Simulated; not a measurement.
**How the smallest direct gap on the k points sampled of GeS2 (I-42d, No. 122, 6 atoms in the cell; start mp-7582) moves with the method**

No measured value is used here.

| level (code) | value (eV) |
|---|---|
| dielectric-dependent PBEsol hybrid | 3.73 |
| HSE06 | 3.79 |
| PBE0 | 4.48 |
| r²SCAN0 | 4.74 |

At these levels the smallest gap is indirect and lower: dielectric-dependent PBEsol hybrid 3.53, HSE06 3.54, PBE0 4.25, r²SCAN0 4.45 eV. Computed values are for a static lattice. Levels without +SOC have no spin–orbit coupling; where heavier elements are present it shifts gaps, mostly down, and can invert bands.  Values are at the PBEsol cell. Cutoffs differ between the levels. The program's density-functional and Hartree–Fock values are scalar-relativistic unless marked +SOC, with PAW data made under PBE.

A start named mp-… is a Materials Project structure, which need not be a measured phase.

The program is an electronic-structure code.
